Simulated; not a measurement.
Worked calculations on one periodic cell of amorphous Al$_{28}$O$_{43}$Ba: Al28O43Ba, 72 atoms, volume 804.7 Å³, made by a melt-quench on the CHGNet potential and relaxed with DFT. O atoms were pushed apart under 1.9 Å during the dynamics, to hinder bonds among them. It is a model cell: composition and starting density were chosen by hand, and all elements were melted together. Cycles of charging were run to anneal it. These are PBE, scalar-relativistic without spin-orbit coupling (plane waves to 420 eV, PAW) values and carry that method's errors. Sampling: a 2×2×2 Γ-centred mesh; Fermi-Dirac width 0.02 eV; no spin polarisation. Its volume was held where the quench left it, its shape was free, and it stands at a mean pressure of 2.1 GPa with stress components up to 2.1 GPa; the relaxation ran on the zone centre alone. Its density went from a set 3.26 to 3.26 g/cm³. The cell is small and was quenched far faster than a real film, so it is one sample of the glass.

Four energies for an added electron at PBE on the zone centre alone (charged cells in a uniform background, spin-polarised): neutral at the neutral geometry -45497.590 eV; charged at the neutral geometry -45488.746 eV; charged and relaxed -45488.881 eV; neutral at the charged geometry -45497.272 eV.

Question: Find the two relaxation energies and their sum, the reorganisation energy.

Answer: On charging: -45488.746 − (-45488.881) = 0.135 eV. On discharging: -45497.272 − (-45497.590) = 0.318 eV. The sum is 0.453 eV. The carrier's level spreads over 20 of the 72 atoms' worth, so it counts as partly localised, with its largest share on one Al atom with neighbours O 1.77 Å, O 1.85 Å, O 1.87 Å, O 1.90 Å, O 2.10 Å (neutral geometry). The values are uncorrected: the image energy of a point charge in this cell, 2.84 × 14.40 / (2 × 9.3) = 2.2 eV before screening, is screened by electrons alone at the fixed geometry and by ions too after relaxing, and the carrier can be spread before it relaxes, so the charging term can be off by up to that value times 1/ε∞, some tenths of an eV. The discharging term compares two neutral cells and holds no image energy. PBE's self-interaction favours spread-out carriers, so a hybrid can localise more.

Four energies for a hole at PBE on the zone centre alone (charged cells in a uniform background, spin-polarised): neutral at the neutral geometry -45497.590 eV; charged at the neutral geometry -45502.824 eV; charged and relaxed -45503.030 eV; neutral at the charged geometry -45497.203 eV.

Question: Find the two relaxation energies and their sum, the reorganisation energy.

Answer: On charging: -45502.824 − (-45503.030) = 0.206 eV. On discharging: -45497.203 − (-45497.590) = 0.387 eV. The sum is 0.593 eV. The carrier's level spreads over 6 of the 72 atoms' worth, so it counts as partly localised, with its largest share on one O atom with neighbours Al 1.81 Å, Al 1.82 Å, Al 1.90 Å (neutral geometry). The values are uncorrected: the image energy of a point charge in this cell, 2.84 × 14.40 / (2 × 9.3) = 2.2 eV before screening, is screened by electrons alone at the fixed geometry and by ions too after relaxing, and the carrier can be spread before it relaxes, so the charging term can be off by up to that value times 1/ε∞, some tenths of an eV. The discharging term compares two neutral cells and holds no image energy. PBE's self-interaction favours spread-out carriers, so a hybrid can localise more.
